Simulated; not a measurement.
Take InAs in the zinc blende structure (space group F-43m, No. 216; a = 6.1867 Å) as the base. Axes: x, y, z lie along the cube axes.

All numbers come from Kohn–Sham DFT with the PBE functional, run with PAW and 420 eV plane waves, no SOC.

Before the change:

| Property | Value |
|---|---|
| Pressure | 0.0 GPa |
| Volume per atom | 29.60 Å³ |

It is then changed as follows: compressive biaxial strain of 2.84 % in the plane normal to [110], as in epitaxy on a mismatched substrate; the out-of-plane cell vector and the atoms relax.

Estimate the effect on the pressure, volume per atom and valley order.

The pressure (mean of the normal stresses, compression positive) goes from zero to 1.9 GPa; the volume per atom falls by 1.06 Å³ (29.60 Å³ → 28.54 Å³); the valley order (the lowest conduction-band minima on the path, energy above the VBM, named in the base's zone) amounts to Γ 0.03 eV; L along [1-11] 0.57 eV; L along [111] 1.00 eV; X along [001] 1.21 eV.

No phonon test of stability was made. All final runs are without spin polarisation. Gaps under 0.05 eV, about the width of the smearing, are given as zero.
